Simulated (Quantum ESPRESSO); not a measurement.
## Quantum ESPRESSO run on Mg13Al14 (Im-3m, 27 atoms in the cell): self-consistent single point

Method of the run: PBEsol, GBRV 1.5 ultrasoft (PBESOL) pseudopotentials (plane waves; Quantum ESPRESSO 7.5).

The input file:

```fortran
&CONTROL
 calculation = 'scf'
 prefix = 'run'
 outdir = './work'
 pseudo_dir = './'
 tprnfor = .true.
 tstress = .true.
/
&SYSTEM
 ibrav = 0
 nat = 27
 ntyp = 2
 ecutwfc = 40
 ecutrho = 200
 occupations = 'smearing'
 smearing = 'fd'
 degauss = 0.0099958
/
&ELECTRONS
 conv_thr = 1.0d-10
 mixing_beta = 0.5
/
ATOMIC_SPECIES
Mg    24.3050  mg_pbesol_v1.4.uspp.F.UPF
Al    26.9815  al_pbesol_v1.uspp.F.UPF
CELL_PARAMETERS {angstrom}
  -5.0986600000     5.0986600000     5.0986600000
   5.0986600000    -5.0986600000     5.0986600000
   5.0986600000     5.0986600000    -5.0986600000
ATOMIC_POSITIONS {crystal}
Mg    0.0000000000    0.0000000000    0.0000000000
Mg    0.3126200000    0.6563100000    0.6563100000
Mg    0.6873800000    0.3436900000    0.3436900000
Mg    0.6563100000    0.0000000000    0.3436900000
Mg    0.3436900000    0.0000000000    0.6563100000
Mg    0.0000000000    0.6563100000    0.3436900000
Mg    0.0000000000    0.3436900000    0.6563100000
Mg    0.6563100000    0.3126200000    0.6563100000
Mg    0.3436900000    0.6873800000    0.3436900000
Mg    0.3436900000    0.6563100000    0.0000000000
Mg    0.6563100000    0.3436900000    0.0000000000
Mg    0.6563100000    0.6563100000    0.3126200000
Mg    0.3436900000    0.3436900000    0.6873800000
Al    0.0000000000    0.6583000000    0.0000000000
Al    0.0000000000    0.3417000000    0.0000000000
Al    0.6583000000    0.6583000000    0.6583000000
Al    0.3417000000    0.3417000000    0.3417000000
Al    0.6583000000    0.0000000000    0.0000000000
Al    0.3417000000    0.0000000000    0.0000000000
Al    0.0000000000    0.0000000000    0.3417000000
Al    0.0000000000    0.0000000000    0.6583000000
Al    0.6999500000    0.6999500000    0.0000000000
Al    0.3000500000    0.3000500000    0.0000000000
Al    0.0000000000    0.6999500000    0.6999500000
Al    0.0000000000    0.3000500000    0.3000500000
Al    0.6999500000    0.0000000000    0.6999500000
Al    0.3000500000    0.0000000000    0.3000500000
K_POINTS {automatic}
3 3 3  0 0 0
```

Output, abridged:

```
     Message from routine setup:
     using ibrav=0 with symmetry is DISCOURAGED, use correct ibrav instead
     G-vector sticks info
     --------------------
     sticks:   dense  smooth     PW     G-vecs:    dense   smooth      PW
     Sum        4183    3337    917               170959   122231   17357

     bravais-lattice index     =            0
     lattice parameter (alat)  =      16.6884  a.u.
     unit-cell volume          =    3577.8716 (a.u.)^3
     number of atoms/cell      =           27
     number of atomic types    =            2
     number of electrons       =       172.00
     number of Kohn-Sham states=          103
     kinetic-energy cutoff     =      40.0000  Ry
     charge density cutoff     =     200.0000  Ry
     scf convergence threshold =      1.0E-10
     mixing beta               =       0.5000
     number of iterations used =            8  plain     mixing
     Exchange-correlation= SLA  PW   PSX  PSC
                           (   1   4  10   8   0   0   0)

     crystal axes: (cart. coord. in units of alat)
               a(1) = (  -0.577350   0.577350   0.577350 )
               a(2) = (   0.577350  -0.577350   0.577350 )
               a(3) = (   0.577350   0.577350  -0.577350 )

     reciprocal axes: (cart. coord. in units 2 pi/alat)
               b(1) = (  0.000000  0.866025  0.866025 )
               b(2) = (  0.866025  0.000000  0.866025 )
               b(3) = (  0.866025  0.866025  0.000000 )

     ./mg_pbesol_v1.4.uspp.F.UPF
     Pseudo is Ultrasoft, Zval = 10.0
     Using radial grid of  821 points,  7 beta functions with:
     Q(r) pseudized with  8 coefficients,  rinner =    1.200   1.200   1.200
                                                       1.200   1.200

     ./al_pbesol_v1.uspp.F.UPF
     Pseudo is Ultrasoft + core correction, Zval =  3.0
     Using radial grid of  893 points,  3 beta functions with:
   [... lines left out ...]
         5        Mg     tau(   5) = (   0.1804912   0.5773503  -0.1804912  )
         6        Mg     tau(   6) = (   0.5773503  -0.1804912   0.1804912  )
   [... 16 lines left out ...]
        23        Al     tau(  23) = (   0.0000000   0.0000000   0.3464679  )
        24        Al     tau(  24) = (   0.8082326   0.0000000   0.0000000  )
        25        Al     tau(  25) = (   0.3464679   0.0000000   0.0000000  )
        26        Al     tau(  26) = (   0.0000000   0.8082326   0.0000000  )
        27        Al     tau(  27) = (   0.0000000   0.3464679   0.0000000  )

     number of k points=     4  Fermi-Dirac smearing, width (Ry)=  0.0100
                       cart. coord. in units 2pi/alat
        k(    1) = (   0.0000000   0.0000000   0.0000000), wk =   0.0740741
        k(    2) = (   0.2886751   0.2886751   0.0000000), wk =   0.8888889
        k(    3) = (   0.5773503   0.2886751   0.2886751), wk =   0.5925926
        k(    4) = (  -0.0000000  -0.0000000   0.5773503), wk =   0.4444444

     Dense  grid:   170959 G-vectors     FFT dimensions: (  75,  75,  75)

     Smooth grid:   122231 G-vectors     FFT dimensions: (  72,  72,  72)

     Initial potential from superposition of free atoms

     starting charge     168.0641, renormalised to     172.0000
     Self-consistent Calculation

     iteration #  1     ecut=    40.00 Ry     beta= 0.50
     Davidson diagonalization with overlap
     ethr =  1.00E-02,  avg # of iterations =  4.5

     total energy              =   -1719.19402044 Ry
     estimated scf accuracy    <       2.05411538 Ry

     iteration #  2     ecut=    40.00 Ry     beta= 0.50
     Davidson diagonalization with overlap
     ethr =  1.19E-03,  avg # of iterations =  3.5

     total energy              =   -1719.46295669 Ry
     estimated scf accuracy    <       1.03492456 Ry

     iteration #  3     ecut=    40.00 Ry     beta= 0.50
     Davidson diagonalization with overlap
     ethr =  6.02E-04,  avg # of iterations =  2.5

     total energy              =   -1719.66660551 Ry
     estimated scf accuracy    <       0.34509926 Ry

   [... 7 blocks of this kind left out ...]

     iteration # 11     ecut=    40.00 Ry     beta= 0.50
     Davidson diagonalization with overlap
     ethr =  3.61E-12,  avg # of iterations =  3.0

     total energy              =   -1719.71236856 Ry
     estimated scf accuracy    <          6.6E-10 Ry

     iteration # 12     ecut=    40.00 Ry     beta= 0.50
     Davidson diagonalization with overlap
     ethr =  3.84E-13,  avg # of iterations =  3.0
     End of self-consistent calculation

          k = 0.0000 0.0000 0.0000 ( 15395 PWs)   bands (ev):

   -69.2291 -69.2271 -69.2271 -69.2271 -69.2251 -69.2251 -69.2251 -69.2246
   -69.2246 -69.2241 -69.2241 -69.2241 -69.1831 -36.2098 -36.2098 -36.2057
   -36.2057 -36.2057 -36.2001 -36.2001 -36.2001 -36.1975 -36.1975 -36.1975
   -36.1970 -36.1970 -36.1970 -36.1960 -36.1960 -36.1938 -36.1938 -36.1913
   -36.1871 -36.1871 -36.1871 -36.1867 -36.1867 -36.1867 -36.1828 -36.1828
   -36.1828 -36.1772 -36.1731 -36.1731 -36.1731 -36.1695 -36.1695 -36.1695
   -36.1668 -36.1482 -36.1482 -36.1482  -2.8232  -0.6542  -0.6542  -0.6542
    -0.1850  -0.1850  -0.1850   0.2856   0.2856   0.5981   1.2029   1.2029
     1.2029   2.7630   2.8815   2.8815   2.8815   3.3003   3.3003   4.7007
     4.7007   4.7007   4.7580   5.4702   5.4702   5.4702   5.5562   5.5562
     5.5562   5.8114   5.8114   5.8706   5.8706   5.8706   5.9361   5.9361
     6.4575   6.4575   6.4575   6.6536   6.8924   6.8924   6.8924   8.4717
     8.4717   8.4717   8.5444   8.5444   8.5444   8.6368   8.6604

          k = 0.2887 0.2887 0.0000 ( 15326 PWs)   bands (ev):

   -69.2287 -69.2276 -69.2271 -69.2268 -69.2254 -69.2251 -69.2251 -69.2251
   -69.2248 -69.2241 -69.2238 -69.2237 -69.1831 -36.2171 -36.2145 -36.2093
   -36.2045 -36.2038 -36.2015 -36.2004 -36.2002 -36.1982 -36.1982 -36.1975
   -36.1972 -36.1939 -36.1934 -36.1920 -36.1906 -36.1900 -36.1896 -36.1880
   -36.1873 -36.1872 -36.1866 -36.1863 -36.1860 -36.1851 -36.1829 -36.1825
   -36.1824 -36.1788 -36.1767 -36.1756 -36.1746 -36.1729 -36.1708 -36.1694
   -36.1684 -36.1482 -36.1482 -36.1482  -2.5599  -1.5744  -1.0655  -0.7722
    -0.3762  -0.1963   0.3472   0.5418   0.8185   1.3697   1.4615   1.6029
     1.9744   2.0843   2.5257   2.5346   3.2056   3.2277   3.5305   3.6408
     3.6575   4.3363   4.4052   4.6269   4.8119   4.8135   5.1807   5.3630
     5.3662   5.6211   6.0432   6.0773   6.1987   6.2243   6.5601   6.6492
     6.7385   6.9831   7.0362   7.2376   7.3220   7.6043   7.8454   7.9204
     8.1204   8.1638   8.4589   8.5638   8.5714   8.7474   9.0142

   [... 2 blocks of this kind left out ...]

   [... lines left out ...]
     the Fermi energy is     6.3300 ev
!    total energy              =   -1719.71236856 Ry
   [... lines left out ...]

     convergence has been achieved in  12 iterations

     Forces acting on atoms (cartesian axes, Ry/au):

     atom    1 type  1   force =     0.00000000    0.00000000    0.00000000
     atom    2 type  1   force =     0.00000000   -0.00018150   -0.00018150
     atom    3 type  1   force =     0.00000000    0.00018150    0.00018150
     atom    4 type  1   force =     0.00018150    0.00000000   -0.00018150
     atom    5 type  1   force =    -0.00018150    0.00000000    0.00018150
     atom    6 type  1   force =    -0.00000000    0.00018150   -0.00018150
   [... 16 lines left out ...]
     atom   23 type  2   force =    -0.00000000    0.00000000    0.00459908
     atom   24 type  2   force =    -0.00459908    0.00000000    0.00000000
     atom   25 type  2   force =     0.00459908    0.00000000    0.00000000
     atom   26 type  2   force =    -0.00000000   -0.00459908   -0.00000000
     atom   27 type  2   force =     0.00000000    0.00459908    0.00000000

     Total force =     0.018369     Total SCF correction =     0.000012

          total   stress  (Ry/bohr**3)                   (kbar)     P=      -11.24
  -0.00007640   0.00000000   0.00000000          -11.24        0.00        0.00
   0.00000000  -0.00007640   0.00000000            0.00      -11.24        0.00
   0.00000000   0.00000000  -0.00007640            0.00        0.00      -11.24

   JOB DONE.
```

The run converged in 12 iterations.

The starting cell comes from a database of computed structures (which also holds hypothetical and non-ambient phases and stackings), without a prior relaxation at this level.

Cost on one core of a shared machine: roughly 6 min.
